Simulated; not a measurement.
# Pressure series in SrCoO3

The parent structure is SrCoO3 in the cubic perovskite structure (space group Pm-3m, No. 221; ferromagnetic).

```
SrCoO3
1.0
    3.76939     0.00000     0.00000
    0.00000     3.76939     0.00000
    0.00000     0.00000     3.76939
Sr Co O
1 1 3
Cartesian
  0.00000   0.00000   0.00000
  1.88469   1.88469   1.88469
  1.88469   1.88469   0.00000
  0.00000   1.88469   1.88469
  1.88469   0.00000   1.88469
```

Cell and atoms are relaxed at each pressure.

Level of theory: PBEsol, PAW, cutoff 420 eV, without spin-orbit coupling.

| pressure (GPa) | volume per atom (Å³/atom) |
|---|---|
| -2 | 10.840 |
| 0 | 10.711 |
| 0.3 | 10.694 |
| 0.7 | 10.670 |
| 1.5 | 10.621 |
| 3 | 10.535 |
| 5 | ? |
| 7.5 | 10.297 |
| 10 | 10.177 |

Problem. Fit the third-order Birch–Murnaghan form P(V) = (3B₀/2)[(V₀/V)^(7/3) − (V₀/V)^(5/3)]·[1 + (3/4)(B₀′ − 4)((V₀/V)^(2/3) − 1)] (squares taken in P) to the rows shown and predict the withheld row.

Solution. Least squares on the printed values gives V₀ = 10.712 Å³/atom, B₀ = 173 GPa, B₀′ = 4.7; this predicts 10.426 Å³/atom, and the run gives 10.425 Å³/atom, in agreement.

Load acts through the strain it causes; cell and atoms are relaxed under it. No phonon test of stability was made. No other phases were tried under pressure. No Hubbard U is applied and the magnetic state is the run's own (SrCoO3 ferromagnetic); small cells can't hold the antiferromagnetic order that many such compounds have, so gaps and moments can be off. Many cubic perovskites are stable only at high temperature; tilts and polar distortions were not tested.
